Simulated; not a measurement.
Related cells compared by their band gap.

Cell A: Al17BN18 (Cm), 72 atoms in the cell; this is a structure built by hand that this text hasn't matched to a measured one, k-point mesh 4×4×4 on the run's own vectors.
```xyz
72
Lattice="9.3084 -0.0007 0.0066 -4.6553 8.0607 -0.0066 0.0080 -0.0046 9.9452" Properties=species:S:1:pos:R:3 pbc="T T T"
B      0.0636     1.8010     0.0649
Al     1.5445     0.9016     2.4402
N      0.0174     1.7818     1.6797
N      1.5472     0.9020     4.3520
Al     0.0070     1.8039     4.9536
Al     1.5139     0.9208     7.5045
N      0.0053     1.8100     6.8426
N      1.3805     0.9952     9.4358
Al    -1.5031     4.4498     9.9417
Al     0.0208     3.5701     2.3478
N     -1.5558     4.4802     1.8857
N      0.0177     3.5719     4.2815
Al    -1.5223     4.4609     4.9660
Al     0.0413     3.5582     7.5450
N     -1.5179     4.4583     6.8944
N      0.1631     3.4879     9.4898
Al    -3.1403     7.1948     0.0050
Al    -1.5524     6.2644     2.4893
N     -3.1048     7.1598     1.8996
N     -1.5494     6.2638     4.3966
Al    -3.1010     7.1765     4.9732
Al    -1.5468     6.2664     7.4586
N     -3.1009     7.1848     6.8851
N     -1.5640     6.2721     9.3573
Al     3.0307     1.8324     0.0109
Al     4.6596     0.8921     2.4911
N      3.1106     1.7863     1.8954
N      4.6572     0.8934     4.4027
Al     3.0957     1.7949     4.9794
Al     4.6635     0.8898     7.4693
N      3.0930     1.7965     6.9122
N      4.6616     0.8909     9.3753
B      1.5741     4.4177     0.0649
Al     3.0936     3.5849     2.4402
N      1.5677     4.4673     1.6797
N      3.0946     3.5824     4.3520
Al     1.5434     4.4653     4.9536
Al     3.0617     3.6018     7.5045
N      1.5372     4.4637     6.8426
N      2.9306     3.6802     9.4358
Al     0.0033     7.1183     0.0058
Al     1.5558     6.2435     2.4190
N     -0.0024     7.1600     1.8988
N      1.5582     6.2492     4.3397
Al     0.0151     7.1523     4.9705
Al     1.5490     6.2175     7.5035
N      0.0192     7.1521     6.8836
N      1.5467     6.0522     9.4292
Al     6.2478     1.8102     0.0124
Al     7.7816     0.9032     2.4256
N      6.2088     1.7943     1.9054
N      7.7778     0.8983     4.3463
Al     6.2241     1.7830     4.9771
Al     7.8007     0.9221     7.5101
N      6.2264     1.7795     6.8902
N      7.9427     1.0067     9.4358
Al     4.6095     4.4943     0.0116
Al     6.2092     3.5844     2.4959
N      4.6575     4.4811     1.9062
N      6.2113     3.5822     4.4032
Al     4.6450     4.4694     4.9798
Al     6.2103     3.5786     7.4652
N      4.6379     4.4652     6.8917
N      6.1968     3.5907     9.3639
Al     3.1230     7.1523     9.9428
Al     4.6536     6.2686     2.5016
N      3.1094     7.1601     1.8857
N      4.6532     6.2689     4.4065
Al     3.0930     7.1696     4.9726
Al     4.6525     6.2693     7.4602
N      3.0842     7.1747     6.9051
N      4.6583     6.2659     9.3512
```

Cell B: Al17BN18 (P1), 72 atoms in the cell; this is a structure built by hand that this text hasn't matched to a measured one, k-point mesh 4×4×4 on the run's own vectors.
```
CELL_PARAMETERS angstrom
      9.34043     0.03560     0.02549
     -4.63999     8.05585     0.00310
      0.02479     0.01338     9.93466
ATOMIC_POSITIONS crystal
  B  0.11300 0.22617 0.03347
  Al 0.22167 0.11224 0.27509
  N  0.11169 0.22096 0.19948
  N  0.22347 0.11191 0.46786
  Al 0.11252 0.22350 0.52687
  Al 0.21865 0.11388 0.78493
  N  0.10938 0.22075 0.71619
  N  0.20968 0.12367 0.97841
  Al 0.10771 0.54529 0.02922
  Al 0.22679 0.44386 0.26142
  N  0.11175 0.55601 0.22017
  N  0.22603 0.44378 0.45846
  Al 0.11368 0.55282 0.52897
  Al 0.21740 0.43558 0.79082
  N  0.11138 0.55226 0.72241
  N  0.19433 0.40767 0.97916
  Al 0.11195 0.89264 0.03088
  Al 0.22283 0.77678 0.28120
  N  0.11234 0.88853 0.22195
  N  0.22385 0.77732 0.47326
  Al 0.11302 0.89030 0.53135
  Al 0.22189 0.77522 0.78098
  N  0.11304 0.89067 0.72378
  N  0.22148 0.77422 0.97228
  Al 0.43726 0.22900 0.03213
  Al 0.55605 0.11138 0.28109
  N  0.44529 0.22340 0.22167
  N  0.55596 0.11098 0.47386
  Al 0.44358 0.22273 0.53203
  Al 0.55511 0.11024 0.78259
  N  0.44340 0.22397 0.72715
  N  0.55262 0.11002 0.97439
  B  0.48834 0.57654 0.04596
  Al 0.55834 0.44501 0.27847
  N  0.45527 0.56072 0.19916
  N  0.55602 0.44526 0.46998
  Al 0.44167 0.55326 0.53036
  Al 0.55241 0.44846 0.78518
  N  0.43748 0.55156 0.72143
  N  0.54907 0.46416 0.98167
  Al 0.44142 0.88170 0.03282
  Al 0.55861 0.77915 0.27811
  N  0.44513 0.88848 0.22291
  N  0.55638 0.77569 0.46987
  Al 0.44538 0.88743 0.53217
  Al 0.55238 0.76977 0.78495
  N  0.44573 0.88652 0.72539
  N  0.54823 0.75160 0.98182
  Al 0.78023 0.22166 0.03104
  Al 0.89334 0.11337 0.27414
  N  0.77776 0.22241 0.22207
  N  0.89150 0.11148 0.46721
  Al 0.77884 0.22079 0.53099
  Al 0.89285 0.11234 0.78507
  N  0.77730 0.21971 0.72337
  N  0.90501 0.11667 0.97824
  Al 0.77938 0.55879 0.03293
  Al 0.89121 0.44417 0.28162
  N  0.78058 0.55657 0.22351
  N  0.89038 0.44419 0.47330
  Al 0.77729 0.55480 0.53166
  Al 0.88796 0.44301 0.78042
  N  0.77437 0.55413 0.72376
  N  0.88322 0.44318 0.97140
  Al 0.78445 0.89027 0.03225
  Al 0.89150 0.77850 0.28285
  N  0.78030 0.88892 0.22218
  N  0.89075 0.77815 0.47427
  Al 0.77827 0.88959 0.53126
  Al 0.88971 0.77773 0.78082
  N  0.77526 0.88791 0.72509
  N  0.89207 0.77822 0.97158
```

All numbers come from an electronic-structure code, plane waves with PAW, the program's default PAW set, cutoff 420 eV, 500 eV for r2SCAN. The structures are at rest with PBE; other levels are single points on them. HSE06 runs on coarser k-point meshes, which give the PBE gaps of the finer ones within 0.03 eV. Neutral cells; Fermi-Dirac smearing of at most 0.05 eV in the solids, energies taken to zero width. The lattices are those relaxed with PBE, so at other levels the solids can be strained, which adds to the spread. Larger cells are relaxed from a start prepared with the learned potential CHGNet, on a coarser mesh till forces fall under 0.03 eV/Å, which some starts already meet. The structures are the rest points that the relaxations reached, not proven lowest. A dispersion term ran beside these levels; it doesn't touch the electrons. Gaps are highest filled to lowest empty Kohn-Sham level on the run's k-point mesh, states of defects and surfaces included; edges off the mesh make the true gap smaller, and under 0.08 eV counts as none; a gap is called direct where the least direct separation is within 0.02 eV of it.

### Question
Give the band gap (eV) at the level PBE, cell by cell.

### Answer
```
cell   PBE
----  ----
A     4.02
B     3.44
```

With PBE the value of A exceeds that of B by 0.58 eV.

### Question
How do the other levels compare?

### Answer
| system | r2SCAN | HSE06 |
|---|---|---|
| A | 4.63 | 5.36 |
| B | 3.99 | 4.69 |

With r2SCAN the value of A exceeds that of B by 0.64 eV. With HSE06 the value of A exceeds that of B by 0.67 eV.
